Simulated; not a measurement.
# (Zn,Cd)Se: CdZn₇Se₈

A 16-atom cell of (Zn,Cd)Se started in the zinc blende structure, site fractions Zn 0.875, Cd 0.125, short-range order -0.14 among the nearest mixed sites of the first mixed sublattice (0 is random, a negative value favours unlike neighbours), space group P1 at the end.

The mixing enthalpy is taken against the end members in the zinc blende type (which need not be the stable form of CdSe), relaxed in the same cell and mesh.

Values marked by level come from PBE (plane waves to 420 eV, PAW); PBE with spin-orbit coupling (plane waves to 420 eV, PAW). Geometries and values that name no level are of the first. Values not marked SOC have no spin–orbit coupling; PBE gaps are too small against experiment. Its k-point mesh 4×4×4, Fermi–Dirac width 0.01 eV.

* **volume per atom**: 24.29 Å³
* **Se–Zn bonds (within 1.22 times the sum of covalent radii)**: 2.493 Å on average, from 2.475 to 2.512 (28)
* **Cd–Se bonds (within 1.22 times the sum of covalent radii)**: 2.621 Å on average, from 2.619 to 2.622 (4)
* **mixing enthalpy per site of the mixed sublattice**: 20 meV
* **departure of the mean lattice parameter from Vegard's line**: under 0.15 %, inside the noise of the relaxations
* **PBE gap over the mesh and listed points off it**: 1.00 eV
* **PBE+SOC gap over the mesh and listed points off it**: 0.88 eV

```
CdZn7Se8
1.0
    0.00007     5.79205     5.79220
    5.79204     0.00015     5.79212
    5.79224     5.79218    -0.00005
Cd Zn Se
1 7 8
Direct
  0.99976   0.00055   0.99964
  0.00001   0.99928   0.50073
  0.00004   0.50073   0.99967
  0.99933   0.50073   0.50023
  0.50050   0.99940   0.99879
  0.50156   0.99933   0.50031
  0.50166   0.50052   0.99993
  0.49945   0.50041   0.50068
  0.13061   0.13070   0.13065
  0.13131   0.13077   0.60785
  0.13131   0.60853   0.13047
  0.12477   0.62513   0.62538
  0.60811   0.13066   0.13037
  0.62554   0.12502   0.62481
  0.62560   0.62516   0.12513
  0.62542   0.62511   0.62534
```
